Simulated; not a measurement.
Surface energy of the (001) surface of TiAl3 in its 1x1 cell (cut with top plane Al + Ti, bottom plane 2 Al), outermost plane spacing 2.15 Å in the ideal cut, worked from total energies, which count from the potentials' own zero.

Method: PBEsol, at the PBE geometry (plane waves to 420 eV, PAW).

Set-up: 12 atoms, Al9Ti3, 10.8 Å thick at the start; mesh 10x10x1; 0.1 eV smearing; dipole correction on; single point; on the structure that PBE left under its start's symmetry; no spin, no spin-orbit, no U.

| quantity | value |
|---|---|
| slab, Al9Ti3 | -12143.8335 eV |
| bulk cell, Al3Ti, on the slab's in-plane mesh | -4049.1454 eV |
| area of one face | 14.793 Å² |

What surface energy follows, as the mean over the slab's two faces?

the slab holds N = 3 bulk cells, so E(slab) − N·E(bulk) = 3.603 eV. Divided by 2A = 29.59 Å² this is 121.8 meV/Å², and with 1 eV/Å² = 16.02 J/m², γ = 1.95 J/m².
